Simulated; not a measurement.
Base system: Sn in the diamond structure (space group Fd-3m, No. 227).

```
Sn
1.0
    0.00000     3.27007     3.27007
    3.27007     0.00000     3.27007
    3.27007     3.27007     0.00000
Sn
2
Direct
  0.25000   0.25000   0.25000
  0.00000   0.00000   0.00000
```

Cartesian axes are those of the cell as printed.

Level of theory: Kohn–Sham DFT with the PBEsol functional, run with PAW and 420 eV plane waves, spin-orbit coupling left out.

Before the change:

Shortest interatomic distance: 2.832 Å

Now apply this change: a free-standing slab of 4 layers (8 atoms, 2 a layer) is cut normal to [110], with 15 Å of vacuum and the in-plane cell held at bulk. The atoms are relaxed from their bulk positions within the symmetry of the cut slab, which keeps the two atoms of each layer level: buckling and reconstruction of the faces, which could lower the energy, are left out.

Question: How does this affect the excess energy per area of both faces, change of the spacing d12 from its bulk value of 2.312 Å, change of the spacing d23 from its bulk value of 2.312 Å and shortest interatomic distance?

Answer: The excess energy per area of both faces (slab less bulk energy over the cell's area: twice a surface energy) amounts to 1.68 J/m² (uncertain by up to 0.04 J/m²); the change of the spacing d12 from its bulk value of 2.312 Å amounts to -0.1 %; the change of the spacing d23 from its bulk value of 2.312 Å comes out as +2.0 %; the shortest interatomic distance shrinks by 0.007 Å (2.832 Å → 2.825 Å).

Slab and bulk use different k-meshes, which limits the precision of the excess energy. No phonon test of stability was made.
